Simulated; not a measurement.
The parent structure is La2O3 (space group P-3m1, No. 164; a = 3.9065 Å, c = 6.0394 Å). Axes: x lies along a and z along c of the hexagonal cell.

Level of theory: PBEsol/PAW, without spin-orbit coupling, earlier PAW set.

Strains are applied to the cell and any free atomic positions relax; under biaxial strain the out-of-plane vector relaxes too; under stress the whole cell relaxes.

One change was made to it. Results:

```tsv
quantity	base	after
band gap	3.77 eV	3.75 eV
smallest direct gap	3.86 eV	3.86 eV
gap character	indirect	indirect
```

### Question
Name the change that was made.
(A) uniaxial strain ε_yy = +2.71 %
(B) isotropic strain −4.04 %
(C) biaxial strain −2.38 %, plane normal [001], relaxed out of plane
(D) uniaxial stress, 0.5 GPa compression along z
(E) biaxial strain +1.95 %, plane normal [001], relaxed out of plane

### Answer
D, uniaxial stress, 0.5 GPa compression along z. For comparison, the band gap in the other runs: isotropic strain −4.04 % gives 3.68 eV; uniaxial strain ε_yy = +2.71 % gives 3.66 eV; biaxial strain −2.38 %, plane normal [001], relaxed out of plane gives 3.69 eV; biaxial strain +1.95 %, plane normal [001], relaxed out of plane gives 3.58 eV.

Beyond what the load breaks, stability against distortions was not tested.
